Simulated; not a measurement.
Band offsets of InP less GaP at a (001) junction, both in the zinc blende type on the lattice of GaP, plain interfaces, from a 9/11 superlattice relaxed at PBE. Every level ran on that geometry; hybrids on coarser meshes.

Values marked by level come from PBE (plane waves to 420 eV, PAW); HSE06 (plane waves to 420 eV, PAW); HSE06 with spin-orbit coupling (plane waves to 420 eV, PAW). Geometries and values that name no level are of the first. Values not marked SOC have no spin–orbit coupling; PBE gaps are too small against experiment. Its k-point mesh 6×6×1, Fermi–Dirac width 0.01 eV. HSE06 ran on meshes of its own (5×5×4, 5×5×3, 4×4×1, 4×4×3); its edges and gaps are taken over the mesh and over extra points off it, mostly where PBE has its edges.

| level | valence offset (eV) | conduction offset (eV) | alignment |
|---|---|---|---|
| PBE | +0.40 | -0.73 | type I |
| HSE06 edges, PBE line-up | … | … | … |
| HSE06 | … | … | – |
| HSE06+SOC | … | … | … |

Question: Complete the blanks.

Answer: 
- HSE06 edges, PBE line-up, valence offset (eV): +0.43
- HSE06 edges, PBE line-up, conduction offset (eV): -0.68
- HSE06 edges, PBE line-up, alignment: type I
- HSE06, valence offset (eV): +0.43
- HSE06, conduction offset (eV): -0.68
- HSE06+SOC, valence offset (eV): +0.42
- HSE06+SOC, conduction offset (eV): -0.69
- HSE06+SOC, alignment: type I

Against the last row, PBE's valence offset differs by -0.02 eV and its conduction offset by -0.04 eV (PBE less that row).
